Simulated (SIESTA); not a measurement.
Worked example: self-consistent single point of PbTiO3 (P4mm, 5 atoms in the cell) in SIESTA.

Method of the run: GGA PBEsol, numerical atomic orbitals DZP, PseudoDojo PBEsol standard norm-conserving potentials (rewritten from UPF to PSML) (SIESTA 5.4.2).

```
PbTiO3
1.0
    3.82824     0.00000     0.00000
    0.00000     3.82824     0.00000
    0.00000     0.00000     4.07364
Ti Pb O
1 1 3
Direct
  0.50000   0.50000   0.53800
  0.00000   0.00000   0.00000
  0.50000   0.50000   0.11200
  0.00000   0.50000   0.61200
  0.50000   0.00000   0.61200
```

Reference input (self-consistent single point, DFT, GGA PBE, numerical atomic orbitals DZP, PseudoDojo PBE standard norm-conserving potentials (rewritten from UPF to PSML)): XC.functional = GGA; XC.authors = PBE; potentials = PseudoDojo PBE standard; PAO.BasisSize = DZP; PAO.EnergyShift = 0.005 Ry; MeshCutoff = 350 Ry; kgrid.MonkhorstPack = 7 7 7; OccupationFunction = FD; ElectronicTemperature = 580.23 K; MaxSCFIterations = 150; SCF.Mixer.Method = Pulay; SCF.Mixer.Weight = 0.25. This run's input differs from it in these lines:

```diff
@@ -1,2 +1,2 @@
-# files in the folder: Ti.psml Pb.psml O.psml (PseudoDojo PBE standard)
+# files in the folder: Ti.psml Pb.psml O.psml (PseudoDojo PBEsol standard)
 SystemName  PbTiO3
@@ -27,3 +27,3 @@
 XC.functional                GGA
-XC.authors                   PBE
+XC.authors                   PBEsol
 PAO.BasisSize                DZP
```

Output, abridged:

```
        iscf     Eharris(eV)        E_KS(eV)     FreeEng(eV)     dDmax    Ef(eV) dHmax(eV)
   scf:    1    -4816.234476    -4849.486480    -4849.486480  1.700403 -6.304397 10.905749
   scf:    2    -4865.557953    -4861.334153    -4861.334153  0.187825 -5.944625  2.449139
   scf:    3    -4861.692917    -4861.560960    -4861.560960  0.091229 -5.859912  1.245463
   scf:    4    -4861.631509    -4861.603218    -4861.603218  0.064355 -5.794898  0.451600
   scf:    5    -4861.613644    -4861.609207    -4861.609207  0.025776 -5.799862  0.158294
   [... 3 lines left out ...]
   scf:    9    -4861.611042    -4861.611038    -4861.611038  0.000621 -5.822460  0.002922
   scf:   10    -4861.611038    -4861.611038    -4861.611038  0.000078 -5.821660  0.000579
   scf:   11    -4861.611038    -4861.611038    -4861.611038  0.000051 -5.821324  0.000056
   scf:   12    -4861.611038    -4861.611038    -4861.611038  0.000005 -5.821304  0.000036
SCF Convergence by DM+H criterion
max |DM_out - DM_in|         :     0.0000053377
max |H_out - H_in|      (eV) :     0.0000360709
SCF cycle converged after 12 iterations

Using DM_out to compute the final energy and forces

siesta: E_KS(eV) =            -4861.6110

siesta: E_KS - E_eggbox =     -4861.6110

siesta: Atomic forces (eV/Ang):
     1    0.000000   -0.000000    0.522839
     2   -0.000000   -0.000000    0.591122
     3   -0.000000    0.000000   -1.319412
     4    0.000000    0.000000    0.097657
     5    0.000000    0.000000    0.097657
   Tot   -0.000000   -0.000000   -0.010137
   Max    1.319412
   Res    0.398556    sqrt( Sum f_i^2 / 3N )
   Max    1.319412    constrained

Stress tensor Voigt[x,y,z,yz,xz,xy] (kbar):     -100.87     -100.87     -112.14       -0.00       -0.00       -0.00
   [... lines left out ...]
siesta: FreeEng =     -4861.611038
   [... lines left out ...]
siesta:    -0.062960   -0.000000   -0.000000
siesta:    -0.000000   -0.062960    0.000000
siesta:    -0.000000   -0.000000   -0.069990

siesta: Cell volume =         59.700911 Ang**3

siesta: Pressure (static):
siesta:                Solid            Molecule  Units
siesta:           0.00071125          0.00064762  Ry/Bohr**3
siesta:           0.06530377          0.05946192  eV/Ang**3
siesta:         104.62817853         95.26850049  kBar
```

The run converged in 12 iterations. Against the reference run the pressure goes from 17.21 to 10.46 GPa, the largest force goes from 1.421 to 1.319 eV/Å and the gap on the mesh goes from 1.742 to 1.709 eV.

The starting cell has typed, rounded lattice constants, without a prior relaxation at this level. Its lattice was rescaled by a random factor within 2.5 % of one. Spin-orbit coupling is off. Values carry the incompleteness of an atom-centred basis. With a pressure of about 10 GPa the cell is away from its equilibrium volume at this level. Forces in this geometry exceed 1 eV/Å.

Cost on one core of a shared machine: roughly 90 s.
